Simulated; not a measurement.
The reference is a 15-atom supercell of BaTiO₃ in the cubic perovskite structure (space group Pm-3m, No. 221; a = 4.0192 Å) at its relaxed geometry.

(Cell as relaxed with PBE.)

Levels (PAW): PBE (420 eV, without spin-orbit coupling); PBEsol (420 eV, no spin-orbit coupling).

Each level relaxes its own structure.

Modification: a neutral Ba vacancy, atoms relaxed at fixed cell, starting from a slightly rattled geometry. The two levels end in different polar distortions: space group Cm with PBE, P3m1 with PBEsol.

```json
[
 {"quantity": "pressure", "PBE": "-1.3 GPa", "PBEsol": "…"},
 {"quantity": "largest displacement of a host atom from its site in the perfect cell", "PBE": "0.18 Å", "PBEsol": "…"}
]
```

Given the PBE results, estimate those of PBEsol.


- pressure, PBEsol: -2.8 GPa
- largest displacement of a host atom from its site in the perfect cell, PBEsol: 0.15 Å

PBE's pressure lies 1.5 GPa above PBEsol's. As the two relaxed into different distortions, this difference is not that of the functionals at one and the same structure. Neither level is exact; PBEsol is the comparison here, not a measurement.

Other magnetic states of the vacancy cell were not ruled out. The cell is small, so the values are those of an ordered compound at a high defect concentration; dilute-limit values will differ. The mesh was chosen for an insulator and is coarse for the gapless case. No Hubbard U is applied, and correlation can decide whether such a compound is a metal. Spin-polarised in the final run: PBE Ba vacancy and PBEsol Ba vacancy; the other runs are not. Many cubic perovskites are stable only at high temperature; the perfect host was held cubic, without tilts or polar distortions, while the vacancy cells were free to distort. This is not the structure that BaTiO3 has at room temperature and ambient pressure.
